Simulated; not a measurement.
# A computed series for GaCuSe2: response to strain

Base system: GaCuSe2 in the chalcopyrite structure (space group I-42d, No. 122).

```
CELL_PARAMETERS angstrom
     -2.83601     2.83601     5.63158
      2.83601    -2.83601     5.63158
      2.83601     2.83601    -5.63158
ATOMIC_POSITIONS crystal
  Cu 0.75000 0.25000 0.50000
  Cu 0.00000 0.00000 0.00000
  Ga 0.25000 0.75000 0.50000
  Ga 0.50000 0.50000 0.00000
  Se 0.11877 0.12500 0.49377
  Se 0.63123 0.62500 0.50623
  Se 0.37500 0.88123 0.00623
  Se 0.87500 0.36877 0.99377
```

Cartesian axes are those of the cell as printed.

Strains are applied to the cell and any free atomic positions relax; under biaxial strain the out-of-plane vector relaxes too.

Method: PBE (plane waves to 420 eV, PAW, scalar-relativistic without spin-orbit coupling), earlier PAW set.

Candidates:
(a) tensor shear ε_yz = +2.88 %
(b) biaxial strain +0.67 %, plane normal [001], relaxed out of plane
(c) isotropic strain −1.27 %

Notes on the quantities. energy relative to the base: free energy F.

Task: Order them by energy relative to the base, lowest first.

Result: (b) biaxial strain +0.67 %, plane normal [001], relaxed out of plane (+0.5 meV/atom), (c) isotropic strain −1.27 % (+6.5 meV/atom), (a) tensor shear ε_yz = +2.88 % (+9.2 meV/atom)

Stability against distortions was not tested. All final runs are without spin polarisation.

The program is a first-principles code.
